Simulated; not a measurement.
Start from HfO₂ in the fluorite structure (space group Fm-3m, No. 225).

```
CELL_PARAMETERS angstrom
      0.00000     2.54880     2.54880
      2.54880     0.00000     2.54880
      2.54880     2.54880     0.00000
ATOMIC_POSITIONS crystal
  Hf 0.00000 0.00000 0.00000
  O  0.25000 0.25000 0.25000
  O  0.75000 0.75000 0.75000
```

Cartesian axes are those of the cell as printed.

Computed with DFT with PBE, PAW potentials and a 420 eV plane-wave cutoff, no SOC.

For the base:

The shortest interatomic distance comes out as 220.7 pm. The pressure comes out as 0.00 GPa.

It is then changed as follows: tensor shear ε_yz = −1.15 % (engineering shear γ = -0.0230); the atoms relax in the strained cell.

Task: What does the calculation give for the shortest interatomic distance, pressure and energy relative to the base after the change?

Result: The shortest interatomic distance falls by 1.2 pm, from 220.7 pm to 219.5 pm; the pressure (mean of the normal stresses, compression positive) goes from zero to 0.07 GPa; the energy goes up by 1.2 meV/atom.

Whether these cells are dynamically stable was not tested. This is not the structure that HfO2 has at room temperature and ambient pressure.
